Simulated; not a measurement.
System: CsCl-type TiCo. Method: PBEsol (PAW).

Numerical settings: plane-wave cutoff 520 eV, 16×16×16 k mesh, Fermi–Dirac smearing 0.1 eV, perturbation theory, force constants from a 4×4×4 q mesh, no spin polarisation, scalar-relativistic PAW data made under PBE.

Computed at the level's own relaxed cell.

Harmonic phonon frequencies (cm⁻¹; i marks an imaginary mode):

```
q point        frequencies
-------  -----------------
Γ        0 0 0 226 226 226
R                        ?
```

Problem. What belongs in the gaps?

Solution. 
- R, frequencies: 136 136 136 283 283 283

No imaginary mode appears at these points.

The program is an electronic-structure code.
